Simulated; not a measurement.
Start from AgI in the rock salt structure (space group Fm-3m, No. 225; a = 6.031 Å; a model cell, its experimental status unchecked).

One thing is altered: an isotropic linear strain of +2.02 %; the atoms relax in the strained cell.

Levels (PAW): PBE-D3(BJ) (420 eV, no spin-orbit coupling); HSE06 (420 eV, no spin-orbit coupling); PBE+SOC (420 eV, noncollinear with spin-orbit coupling).

One geometry, relaxed with PBE-D3(BJ), under each level:

```json
[
 {"level": "PBE-D3(BJ)", "band gap": "0.72 eV", "lowest conduction level above the VBM at special points": "X 0.72 eV; Γ 0.99 eV; U 2.12 eV", "electron mass": "0.43 mₑ along k, 0.23 mₑ across (off the special points)"},
 {"level": "HSE06", "band gap": "1.86 eV", "lowest conduction level above the VBM at special points": "X 1.86 eV; Γ 2.18 eV; U 3.26 eV", "electron mass": "–"},
 {"level": "PBE+SOC", "band gap": "(withheld)", "lowest conduction level above the VBM at special points": "(withheld)", "electron mass": "(withheld)"}
]
```

Task: Give the withheld PBE+SOC results.

Result: 
- PBE+SOC, band gap: 0.47 eV
- PBE+SOC, lowest conduction level above the VBM at special points: X 0.47 eV; Γ 0.75 eV; U 1.87 eV; K 1.87 eV
- PBE+SOC, electron mass: 0.43 mₑ along k, 0.23 mₑ across (at X)

Single points use the geometry relaxed with PBE-D3(BJ). HSE06 was sampled on its mesh, a few special points and the semilocal edge points, so its gap is an upper bound. The spin-orbit shifts are approximate. With I present, leaving out spin-orbit coupling can change the band edges. Effective masses come from finite differences of ±0.01 Å⁻¹. Along k means along the line from Γ to the band edge. Stability against distortions was not tested. The base started in Pnma and relaxed to Fm-3m at this level. This is not the structure that AgI has at room temperature and ambient pressure.
